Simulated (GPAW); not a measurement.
# Several settings converged on MoSi₂ (I4mm, 3 atoms in the cell)

```
CELL_PARAMETERS angstrom
     -1.59698     1.59698     3.90537
      1.59698    -1.59698     3.90537
      1.59698     1.59698    -3.90537
ATOMIC_POSITIONS crystal
  Si 0.67140 0.67140 0.00000
  Si 0.33500 0.33500 0.00000
  Mo 0.00000 0.00000 0.00000
```

Base method: PBE, GPAW PAW datasets PBE (gpaw-data 1.0.1) (plane waves; GPAW 25.7.0).

Base settings: mode = pw; ecut = 600 eV; xc = PBE; kpts = 7 7 7; mesh shift (steps) = 0 0 0; occupations.name = methfessel-paxton; occupations.width = 0.1 eV; occupations.order = 0; nbands = -7; convergence.density = 1e-05 e/electron.

The count of work is k-points × plane waves × bands × iterations; it is no time. 

**The k-point mesh**

The second cell is the first with its lattice scaled by 0.98.

Only quantities that move along the ladder and can be compared are tabulated.

| kpts | free energy less the last step's (meV/atom) | energy of the compressed cell less the first (meV/atom) | pressure (GPa) | largest difference of a force vector from the last step's (eV/Å) | count of work / last |
|---|---|---|---|---|---|
| 2 2 2 | 82.33 | 71.78 | 6.95 | 0.211 | 0.028 |
| 3 3 3 | 99.51 | 73.06 | 7.37 | 0.221 | 0.044 |
| 4 4 4 | 10.45 | 62.72 | 5.44 | 0.166 | 0.099 |
| 6 6 6 | -2.56 | 61.61 | 5.08 | 0.013 | 0.22 |
| 7 7 7 | -0.74 | 62.03 | 5.16 | 0.028 | 0.27 |
| 12 12 12 | 0.00 | 62.13 | 5.18 | 0.000 | 1.0 |

Coarsest kpts that holds the free energy within 2 meV/atom of the last step, with all finer ones: 7 7 7, at 0.27 of the last step's count of work; the step before is off by 2.6 meV/atom.

Coarsest kpts that holds the pressure within 1 GPa of the last step, with all finer ones: 4 4 4, at 0.099 of the last step's count of work; the step before is off by 2.2 GPa.

Coarsest kpts that holds the energy of the compressed cell less the first within 0.2 meV/atom of the last step, with all finer ones: 7 7 7, at 0.27 of the last step's count of work; the step before is off by 0.52 meV/atom.

The energy difference between the two cells stays within 1 meV/atom of the last step's from 4 4 4 on, the total only from 7 7 7 on: much of the error is common to both cells and cancels.

**The k-point mesh at a smearing width of 0.05 eV**

In this ladder: occupations.width = 0.05 eV.

Only quantities that move along the ladder and can be compared are tabulated.

| kpts | free energy less the last step's (meV/atom) | largest difference of a force vector from the last step's (eV/Å) | count of work / last |
|---|---|---|---|
| 5 5 5 | 3.23 | 0.039 | 0.099 |
| 7 7 7 | -0.58 | 0.029 | 0.22 |
| 11 11 11 | 0.35 | 0.015 | 0.61 |
| 13 13 13 | 0.00 | 0.000 | 1.0 |

Coarsest kpts that holds the forces within 0.02 eV/Å: not settled: the last two steps still differ by 0.015 eV/Å, over half the tolerance, so the ladder does not show it.

Coarsest kpts that holds the free energy within 1 meV/atom of the last step, with all finer ones: 7 7 7, at 0.22 of the last step's count of work; the step before is off by 3.2 meV/atom.

**The setting conv density**

Moved along: convergence.energy, convergence.eigenstates.

The mesh stays at the base's, so the ladder's end is converged at best in this setting alone.

Only quantities that move along the ladder and can be compared are tabulated.

| convergence.density | free energy less the last step's (meV/atom) | pressure (GPa) | largest difference of a force vector from the last step's (eV/Å) |
|---|---|---|---|
| 0.01 e/electron | -1.15 | 1.58 | 0.206 |
| 0.0001 e/electron | 0.00 | 5.16 | 0.008 |
| 1e-05 e/electron | 0.00 | 5.16 | 0.000 |
| 1e-07 e/electron | 0.00 | 5.16 | 0.000 |

Coarsest convergence.density that holds the forces within 0.01 eV/Å of the last step, with all finer ones: 0.0001 e/electron; the step before is off by 0.21 eV/Å.

Coarsest convergence.density that holds the free energy within 0.5 meV/atom of the last step, with all finer ones: 0.0001 e/electron; the step before is off by 1.2 meV/atom.

Coarsest convergence.density that holds the pressure within 0.2 GPa of the last step, with all finer ones: 0.0001 e/electron; the step before is off by 3.6 GPa.

On the base run: the starting cell has typed, rounded lattice constants, without a prior relaxation at this level. Its lattice was rescaled by up to half a per cent. One atom was moved a little off its site on purpose. Spin polarisation is off. In the base run, with a pressure of about 5 GPa the cell is away from its equilibrium volume at this level.
